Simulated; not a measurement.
Start of a relaxation of zinc blende GaP, (001) cell, strained to GaAs +3.0% (held in plane at the lattice of GaAs strained by +3 %):

```
CELL_PARAMETERS angstrom
      4.18609     0.00000     0.00000
      0.00000     4.18609     0.00000
      0.00000     0.00000     5.21377
ATOMIC_POSITIONS crystal
  Ga 0.00000 0.00000 0.00000
  P  0.50000 0.00000 0.25000
  Ga 0.50000 0.50000 0.50000
  P  0.00000 0.50000 0.75000
```

Method: PBE (plane waves to 420 eV, PAW). Scalar-relativistic, without spin–orbit coupling. Its k-point mesh 8×8×6, Fermi–Dirac width 0.01 eV.

Held fixed: cell quantities a, b, angles; free forces relaxed under 0.01 eV/Å.

**Question.** What does it relax into, and how much energy is released?

**Answer.** The energy falls by 0.004 eV, and the end has space group I-4m2, which the start had and the run cannot lower.

```
CELL_PARAMETERS angstrom
      4.18609     0.00000     0.00000
      0.00000     4.18609     0.00000
      0.00000     0.00000     5.14193
ATOMIC_POSITIONS crystal
  Ga 0.00000 0.00000 0.00000
  P  0.50000 0.00000 0.25000
  Ga 0.50000 0.50000 0.50000
  P  0.00000 0.50000 0.75000
```
